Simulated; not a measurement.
Terminations of the (0001) surface of hcp Co, ferromagnetic, measured from the surface 'a pseudomorphic layer of Ag in the other hollow'. Atoms come from or go to: Ag: fcc Ag, Co: hcp Co, ferromagnetic, Fe: bcc Fe, ferromagnetic, In: tetragonal indium, Mg: hcp Mg, Mo: bcc Mo, Ni: fcc Ni, ferromagnetic, Se: trigonal Se, V: bcc V, Y: hcp Y. ΔE is the energy of forming the row's surface from that one (negative: more stable at these reservoirs); the vacuum level's shift is aligned on the shared bottom. No zero-point or thermal terms. These are constructed structures in small cells; real faces may alloy, dewet or reconstruct in larger ones, and not all known structures of the face are among them. Slabs of about 10 Å, Fermi-Dirac smearing of 0.1 eV. Bottom of the slabs: a bare face, its two planes held. Relaxed from the named starts with such symmetry as they have, on meshes of like density; energies extrapolated to zero smearing; spin only where a row says so; no spin-orbit coupling, no U. Brackets mark spin-polarised runs, whose order is one that fits the cell. Where a second, spin-polarised start was run, the lower counts. A dash marks a value that is undefined for that row (no clear gap, or no work function of a gapped slab) or was not read reliably on its mesh.

Computed with PBE (plane waves to 420 eV, PAW).

```csv
surface,atoms added per 1x1,ΔE per 1x1 (eV),shift of the vacuum level (eV),work function (eV)
"a layer of Ni in place of the third plane [spin, 9.1 μB a cell]","-1 Ag, -1 Co, +1 Ni",[?],0.22,5.00
"a layer of Mg in place of the second plane [spin, 7.7 μB a cell]","-1 Ag, -1 Co, +1 Mg",0.58,0.42,5.20
"(√3x√3)R30°, one Co adatom [spin, 31.9 μB a cell]","-1 Ag, +0.333 Co",-0.18,-1.37,3.41
"p(2x2) layer of Se, one a cell, on the site that continues the host's stacking [spin, 39.2 μB a cell]","-1 Ag, +0.25 Se",[?],0.22,5.00
"a pseudomorphic layer of Mo in the other hollow [spin, 9.4 μB a cell]","-1 Ag, +1 Mo",0.40,0.65,5.43
"one row in 3 of the top plane missing [spin, 28.5 μB a cell]","-1 Ag, -0.333 Co",-0.28,-0.45,4.33
"(√3x√3)R30° layer of Y, one a cell, on the site that continues the host's stacking (3 Co–Y bonds formed) [spin, 28.4 μB a cell]","-1 Ag, +0.333 Y",-0.89,-1.82,2.96
"a pseudomorphic layer of Ni in the other hollow [spin, 10.7 μB a cell]","-1 Ag, +1 Ni",-0.68,0.14,4.92
"a pseudomorphic layer of Fe in the host's stacking [spin, 12.5 μB a cell]","-1 Ag, +1 Fe",-0.38,0.14,4.93
"a pseudomorphic layer of V in the other hollow [spin, 9.4 μB a cell]","-1 Ag, +1 V",-0.18,0.56,5.33
"a layer of In in place of the third plane [spin, 8.1 μB a cell]","-1 Ag, -1 Co, +1 In",[?],0.22,5.01
"(√3x√3)R30° surface alloy, Ag on one Co site of the top plane [spin, 28.1 μB a cell]","-0.667 Ag, -0.333 Co",-0.46,0.01,4.80
```

Q: Complete the blanks.

A: 
- a layer of Ni in place of the third plane [spin, 9.1 μB a cell], ΔE per 1x1 (eV): -0.61
- p(2x2) layer of Se, one a cell, on the site that continues the host's stacking [spin, 39.2 μB a cell], ΔE per 1x1 (eV): -1.06
- a layer of In in place of the third plane [spin, 8.1 μB a cell], ΔE per 1x1 (eV): 2.30
